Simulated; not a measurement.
Base system: InAs in the zinc blende structure (space group F-43m, No. 216; a = 6.087 Å). Axes: x, y, z lie along the cube axes.

Level of theory: PBEsol, PAW, 420 eV (no SOC). At this level unstrained InAs wrongly has no gap: the s-like level at Γ lies below the p-like valence-band top, so the Γ entries below are not the usual s-like conduction valley.

Strains are applied to the cell and any free atomic positions relax.

One change was made to it. Results:

```json
[
 {"quantity": "valley order (the lowest conduction-band minima on the path, energy above the VBM, named in the base's zone)", "base": "–", "after": "Γ 0.03 eV; L along [1-1-1] 0.56 eV; L along [111] 0.88 eV; X along [001] 1.23 eV"},
 {"quantity": "energy relative to the base (free energy F)", "base": "0 meV/atom", "after": "+4.9 meV/atom"},
 {"quantity": "shortest interatomic distance", "base": "2.636 Å", "after": "2.625 Å"}
]
```

Problem. Which of these changes matches the shifts?
(A) tensor shear ε_xy = +1.71 %
(B) tensor shear ε_xy = +1.14 %
(C) tensor shear ε_xy = +0.86 %
(D) tensor shear ε_xy = +2.00 %
(E) tensor shear ε_xy = +1.43 %

Solution. D, tensor shear ε_xy = +2.00 %. For comparison, the valley order in the other runs: tensor shear ε_xy = +1.71 % gives Γ 0.03 eV; L along [1-1-1] 0.61 eV; L along [111] 0.88 eV; X along [001] 1.28 eV; tensor shear ε_xy = +1.14 % gives Γ 0.04 eV; L along [1-1-1] 0.71 eV; L along [111] 0.89 eV; X along [001] 1.39 eV; tensor shear ε_xy = +0.86 % gives Γ 0.04 eV; L along [1-11] 0.75 eV; L along [11-1] 0.89 eV; X along [001] 1.43 eV; tensor shear ε_xy = +1.43 % gives Γ 0.03 eV; L along [1-1-1] 0.65 eV; L along [111] 0.88 eV; X along [001] 1.33 eV.

No phonon test of stability was made. All final runs are without spin polarisation.
